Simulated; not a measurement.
Zone-centre phonon calculation of MgO2H2 (P-3m1, 5 atoms in the cell) at several settings

```
Mg(HO)2
1.0
    3.14200     0.00000     0.00000
   -1.57100     2.72105     0.00000
    0.00000     0.00000     4.76600
Mg O H
1 2 2
Direct
  0.00000   0.00000   0.00000
  0.33333   0.66667   0.22160
  0.66667   0.33333   0.77840
  0.33333   0.66667   0.43030
  0.66667   0.33333   0.56970
```

Base: PBEsol, default PAW files made with PBE. Its settings: basis.ecutwfc = 420 eV; kpoints.mp_grid.grid = 10 10 6; hamiltonian.xc = pbesol; hamiltonian.pseudopotentials = {kind: paw} (the program's default PAW files); scf.occupations.method = cold; scf.occupations.width = 0.1 eV. Starting volume 8.15 Å³ per atom.

Each line gives the change from the base single point and the result:

- hamiltonian.xc: pbesol → lda; scf.convergence.dr2_threshold: default (1e-07 eV) → 0.0001 eV; phonons.method: default → dfpt [DFT, LDA (PW92), plane waves, default PAW files made with PBE]: zone-centre frequencies (cm⁻¹; negative means imaginary) 0, 0, 0, 264, 264, 345, 345, 421, 470, 608, 608, 937, 937, 3366, 3429.
- kpoints.mp_grid.grid: 10 10 6 → 6 6 3; hamiltonian.xc: pbesol → lda; scf.convergence.dr2_threshold: default (1e-07 eV) → default of phonon runs (1e-11 eV); phonons.method: default → dfpt [DFT, LDA (PW92), plane waves, default PAW files made with PBE]: zone-centre frequencies (cm⁻¹; negative means imaginary) 0, 0, 0, 264, 264, 345, 345, 421, 470, 608, 608, 938, 938, 3366, 3429.

The starting cell comes from a database of published, mostly measured structures (it also holds non-ambient and calculated ones), without a prior relaxation at this level. In the base run the pressure is about -4 GPa, and forces of up to 0.93 eV/Å pull O and H together: the O–H bonds as filed are too long at this level.

Frequencies belong to this unrelaxed cell and these unrelaxed atoms, so the O–H stretches (the two highest modes) come out too low for the relaxed crystal. Polar modes hold no LO-TO splitting.

Left out of this page: 1 run of the series outside the window shown, repeating another row's setting, or not comparable.

Keys are those of the program.
